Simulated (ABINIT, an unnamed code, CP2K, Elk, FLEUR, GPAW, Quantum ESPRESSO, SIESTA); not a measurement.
## LiI (Fm-3m, 2 atoms in the cell) computed with different codes at matched settings

Self-consistent single point.

```
CELL_PARAMETERS angstrom
      0.00000     2.92748     2.92748
      2.92748     0.00000     2.92748
      2.92748     2.92748     0.00000
ATOMIC_POSITIONS crystal
  Li 0.00000 0.00000 0.00000
  I  0.50000 0.50000 0.50000
```

All programs got the same cell, k-point mesh and kind of occupations (some realise fixed ones as a very narrow smearing) (in the unnamed code's words: kpoints.mp_grid.grid = 8 8 8; scf.occupations.method = fixed); potentials, basis and cutoffs are each program's usual ones.

```tsv
code	model	pressure (GPa)	gap on the mesh (eV)	k-points	cutoff
Elk	PBE, all-electron FP-LAPW, Elk's shipped species files, APW+lo basis with extra local orbitals	–	4.230	29	rgkmax 8
Quantum ESPRESSO	PBE, SSSP 1.1.2 precision (PBE) pseudopotentials	1.94	4.306	29	50 Ry
GPAW	PBE, GPAW PAW datasets PBE (gpaw-data 1.0.1)	2.05	4.369	29	600 eV
CP2K	PBE, GPW, DZVP-MOLOPT-SR-GTH basis, GTH-PBE potentials (GTH_POTENTIALS)	2.39	4.389	260	grid 400 Ry
FLEUR	PBE, all-electron FLAPW (FLEUR), scalar-relativistic valence	–	4.384	29	Kmax 4.3 1/bohr
SIESTA	GGA PBE, numerical atomic orbitals DZP, PseudoDojo PBE standard norm-conserving potentials (rewritten from UPF to PSML)	2.04	4.645	296	grid 400 Ry
unnamed code	PBE, default PAW files	1.97	4.377	29	default
ABINIT	PBE, norm-conserving pseudopotentials (PseudoDojo nc-sr-05 PBE standard)	1.98	4.373	29	1007 eV
```

A dash marks a value that a program does not give, or that is left out as unsure.

Gaps are read on the mesh.

The spread over the programs that give each value: pressure within 0.45 GPa; gap on the mesh within 0.415 eV.

The starting cell comes from a database of computed structures (which also holds hypothetical and non-ambient phases and stackings), without a prior relaxation at this level. Its lattice was rescaled by a random factor within 2.5 % of one. On the unnamed code's run: Spin-orbit coupling is off.

### Question
Why do the programs differ, and what cannot be compared?

### Answer
Differences of this kind can come from the potentials, where these differ, and from what each basis and cutoff leave unconverged. The valence holds different numbers of electrons (Quantum ESPRESSO 10, GPAW 8, CP2K 10, FLEUR 18, SIESTA 10, the unnamed code 20, ABINIT 10). The zero of total energies and Fermi levels follows the potentials and each program's conventions, so they are not compared here. CP2K and SIESTA use small atom-centred bases, whose incompleteness enters pressures, forces and empty levels differently from a plane-wave cutoff. Elk and FLEUR treat all electrons, but the usual bases taken here (sphere radii, linearisation, local orbitals, empty states) were not tested for convergence, so the values are no reference for the others. The unnamed code's pressure is given at a fixed set of plane waves, as the other plane-wave codes print theirs. The programs reduce the same mesh by symmetry to different extents, which changes the work and not the result. In the gap, Elk (by 0.141) and SIESTA (by 0.274) lie more than 0.12 eV from the median of the plane-wave programs.

Keys are those of the unnamed code.
